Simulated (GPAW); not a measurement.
Input and output of a self-consistent single point for a (100) slab of Li3Bi (cut from a parent of space group no. 225; 8 atoms in the cell) (GPAW).

Method: LDA (Perdew-Wang 92), GPAW PAW datasets LDA (gpaw-data 1.0.1) (plane waves; GPAW 25.7.0).

```
BiLi3
1.0
    4.73124     0.00000     0.00000
   -4.73124     4.73124     0.00000
    0.00000     0.00000    15.01830
Bi Li
2 6
Direct
  0.00000   0.00000   0.66707
  0.00000   0.50000   0.44431
  0.50000   0.00000   0.33293
  0.50000   0.50000   0.33293
  0.00000   0.00000   0.44431
  0.50000   0.50000   0.55569
  0.50000   0.00000   0.55569
  0.00000   0.50000   0.66707
```

Reference input (self-consistent single point, DFT PBE, plane waves, GPAW PAW datasets PBE (gpaw-data 1.0.1)): mode = pw; ecut = 550 eV; xc = PBE; kpts = 8 8 1; mesh shift (steps) = 0 0 0; occupations.name = methfessel-paxton; occupations.width = 0.272 eV; occupations.order = 0; nbands = -14; convergence.density = 1e-05 e/electron; convergence.energy = 1e-05 eV/electron; symmetry.symmorphic = false. This run's input differs from it in these lines:

```diff
@@ -19,3 +19,3 @@
 calc = GPAW(mode={'name': 'pw', 'ecut': 550},
-            xc='PBE',
+            xc='LDA',
             kpts={'size': (8, 8, 1), 'gamma': True},
```

Its files differ too (potentials: GPAW PAW datasets LDA (gpaw-data 1.0.1)).

Output (repeated stretches shortened):

```
     iter     time        total  log10-change:
                         energy   eigst   dens
iter:   1 --:--:--   -26.085315
iter:   2 --:--:--   -25.854453   -1.13  -1.13
iter:   3 --:--:--   -25.487278   -1.95  -1.20
iter:   4 --:--:--   -25.342762   -2.32  -1.33
iter:   5 --:--:--   -25.301881   -2.65  -1.48
   [... 5 lines left out ...]
iter:  11 --:--:--   -25.267728   -4.00  -2.46
iter:  12 --:--:--   -25.267205   -4.72  -2.61
iter:  13 --:--:--   -25.266609   -4.95  -2.71
iter:  14 --:--:--   -25.266517   -5.15  -2.82
iter:  15 --:--:--   -25.266856c  -4.23  -2.70
iter:  16 --:--:--   -25.266902   -4.99  -3.21
   [... lines left out ...]
iter:  21 --:--:--   -25.266755c  -7.08  -3.51
iter:  22 --:--:--   -25.266715c  -6.29  -3.54
iter:  23 --:--:--   -25.266709c  -6.74  -3.58
iter:  24 --:--:--   -25.266712c  -7.24  -3.65
iter:  25 --:--:--   -25.266720c  -7.61c -3.75
iter:  26 --:--:--   -25.266731c  -7.87c -3.88
iter:  27 --:--:--   -25.266740c  -7.59c -3.94
iter:  28 --:--:--   -25.266742c  -7.27  -4.09
iter:  29 --:--:--   -25.266748c  -7.56c -4.34
iter:  30 --:--:--   -25.266750c  -8.30c -4.60
iter:  31 --:--:--   -25.266748c  -8.44c -4.70
iter:  32 --:--:--   -25.266749c  -9.57c -4.93
iter:  33 --:--:--   -25.266749c  -9.57c -5.06c
Converged after 33 iterations.

Dipole moment: (0.000000, -0.000000, -0.550816) |e|*Ang

Energy contributions relative to reference atoms: (reference = -1170274.348123)

Kinetic:        +33.960978
Potential:      -30.691691
External:        +0.000000
XC:             -25.735608
Entropy (-ST):   -0.097586
Local:           -2.751635
SIC:             +0.000000
--------------------------
Free energy:    -25.315542
Extrapolated:   -25.266749

Showing only first 2 kpts
 Kpt  Band  Eigenvalues  Occupancy
  0    16     -0.40365    1.18961
  0    17     -0.40365    1.18961
  0    18     -0.03140    0.08998
  0    19      0.77730    0.00000

  1    16     -0.86434    1.99159
  1    17     -0.76754    1.96698
  1    18      0.26782    0.00115
  1    19      1.32315    0.00000

Fermi level: -0.35750

No gap
   [... lines left out ...]
  2 Li    0.00000    0.00000    0.19249
  3 Li    0.00000    0.00000    0.19249
  4 Li    0.00000    0.00000    0.51002
  5 Li    0.00000    0.00000    0.06395
  6 Li    0.00000    0.00000    0.06395
  7 Li   -0.00000    0.00000    0.25547

Stress tensor:
     0.010297     0.000000     0.000000
     0.000000     0.010297    -0.000000
     0.000000    -0.000000     0.003486
Stress (GPa, Voigt): [ 1.6498  1.6498  0.5586 -0.      0.      0.    ]
```

The run converged in 33 iterations. GPAW prints stress with tension positive. Against the reference run the largest force goes from 0.860 to 0.828 eV/Å.

The starting cell comes from a database of computed structures (which also holds hypothetical and non-ambient phases and stackings), without a prior relaxation at this level. The slab is cut from that crystal, and its faces are unrelaxed. The two faces of this cut differ, and no dipole correction was used.

Cost on one core of a shared machine: roughly 5 min.
